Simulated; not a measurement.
A run: PbTe with a change (P = 1.5 GPa); PBEsol (PAW; 420 eV plane waves; no spin-orbit coupling).

Input:

Input:
```yaml
crystal:
  lattice:
    - [0, 3.2051161952, 3.2051161952]
    - [3.2051161952, 0, 3.2051161952]
    - [3.2051161952, 3.2051161952, 0]
  atoms:
    - { symbol: Te, position: [0, 0, 0] }
    - { symbol: Pb, position: [0.5, 0.5, 0.5] }
basis: { ecutwfc: 420, ecutrho_ratio: 4, xc_grid: 2, fft_grid_basis: typed }
kpoints: { mp_grid: { grid: [9, 9, 9] } }
hamiltonian:
  xc: pbesol
  dispersion: none
  pseudopotentials: { kind: paw }
scf: { occupations: { method: fermi_dirac, width: 0.05 } }
relax: { f_tol: 0.01, max_steps: 60, cell: { stress_tol: 0.02, p_target: 1.5 } }
output: { forces: true, stress: true }
checkpoint: { write: state.ck, write_every: 1000 }
```

Output (explanatory and most iteration lines left out):

```
Relaxation: its limit of steps is 60 (relax.max_steps)
Pseudopotential: Te, paw, valence charge 16
Pseudopotential: Pb, paw, valence charge 14
Crystal: 2 atoms, lattice volume = 65.851 Å³
Basis set: ecut = 420 eV, 1243 PW (Γ), exchange–correlation on 64×64×64 points (8 copies of the dense FFT grid, shifted against one another)
Bands: 19, of which v1, the nominal top of the filled ones, is band 15 counted from 1 (14 counted from 0)
Symmetry: 48 space group operations
Space group: Fm-3m (ITA 225), of the structure as read, at distance tolerance 4.0e-5 Å
k-points: 35 of 729
Functional: x = pbesol(κ = 0.804, μ = 0.12345679012345678), c = pbesol(β = 0.046)
SCF iter   1: F=—  HF=-18657.191951 eV  |F-HF|=—  |Δ(HF+E_count)|=         —  Δρ=2.13e-3  dr2=4.80e-3  ethr=1.77e-3  ⟨swp⟩=6.6  Hψ=3489  notcnv=0
SCF iter   2: F=—  HF=-18657.188226 eV  |F-HF|=—  |Δ(HF+E_count)|=   3.72e-3  Δρ=8.62e-4  dr2=4.82e-4  ethr=1.60e-5  ⟨swp⟩=2.1  Hψ=1398  notcnv=0
SCF 1 converged in 6 iterations: F = -18657.188175 eV  dr2 = 5.80e-9
relax step   1: F+E_penalty+E_count = -18657.18817544 eV  Δ(F+E_penalty+E_count) = +0.000e0 eV  max|allowed force component| = 3.698e-29 eV/Å  Δτ_max = 0.0000 Å  P = +0.697 GPa  Ω = 65.851 Å³  (6 SCF iters, dr2 threshold 1.00e-7 eV, accepted)
[... steps on the carried basis left out ...]
relax step   4: F+E_penalty+E_count = -18657.18112277 eV  Δ(F+E_penalty+E_count) = +1.422e-4 eV  max|allowed force component| = 2.570e-29 eV/Å  Δτ_max = 0.0000 Å  P = +1.488 GPa  Ω = 64.811 Å³  stress off target by 1.15e-2 GPa  SCF on the basis re-selected at this cell (its energy is not comparable with the rows above)  (9 SCF iters)
SCF converged after 9 iterations
Free energy (F): -18657.181123 eV
Internal energy: -18657.181114 eV  (E = F + TS)
E sigma→0 (E₀):  -18657.181118 eV
Entropy (-TS):   -0.000009 eV (-0.004 meV/atom)
Fermi energy:    9.510467 eV
--- Forces (eV/Å), atoms counted from 1 ---
  atom   1  Te    -0.00000000     0.00000000     0.00000000
  atom   2  Pb     0.00000000    -0.00000000    -0.00000000
--- Stress (GPa, compression-positive) ---
        1.488486      -0.000000      -0.000000
       -0.000000       1.488486      -0.000000
       -0.000000       0.000000       1.488486
  P = ⅓ Tr σ = 1.4885 GPa (14.885 kbar)
--- Relaxed structure (3 steps of the walk, 3 accepted, 1 SCFs on fresh bases) ---
  cell:  # Å, volume = 64.8109 Å³
    - [1.2741757456903756e-34, 3.1881550244880077, 3.1881550244880077]
    - [3.1881550244880077, 4.076297626316472e-34, 3.1881550244880077]
    - [3.1881550244880077, 3.1881550244880077, -2.544358641783018e-35]
  atoms:
    - { symbol: Te, position: [2.1907535207453128e-36, -1.8777887320932724e-36, -1.8777887320773327e-36] }
    - { symbol: Pb, position: [0.5, 0.5, 0.5] }
```

With Pb and Te present, leaving out spin-orbit coupling can shift gaps and masses markedly. Relaxations keep the symmetry of their start, so a distortion to a lower symmetry or another phase is not found.
